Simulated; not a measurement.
**Effective masses and thermopower of Si (I4_1/amd)**

Input:

```yaml
crystal:
  lattice:
    - [0.00000, 2.75009, 2.69004]
    - [2.75009, 0.00000, 2.69004]
    - [2.75009, 2.75009, 0.00000]
  atoms:
    - { symbol: Si, position: [0.25000, 0.25000, 0.25000] }
    - { symbol: Si, position: [0.00000, 0.00000, 0.00000] }
```

All values below come from PBEsol with spin-orbit coupling, rigid bands (plane waves, PAW). Condition of this run: biaxial stress xx = yy = -2 GPa (compression positive) (the target of the relaxation). How the cell was made: cell and atoms relaxed with PBEsol, then loaded as said.

```json
{
  "band_gap": "0.26 eV",
  "electron conductivity mass (300 K, dilute)": "0.21 (x), 0.21 (y), 0.95 (z) mₑ",
  "effective density of states N_c (300 K)": "1.0e19 cm⁻³",
  "density_of_states_mass_electrons": "0.55 mₑ",
  "Seebeck coefficient, n-type 1e19 cm⁻³, 300 K": "-221 μV/K"
}
```

Rigid bands; masses and Seebeck coefficients take one relaxation time τ for all states and one kind of carrier; polarons and phonon drag are left out.
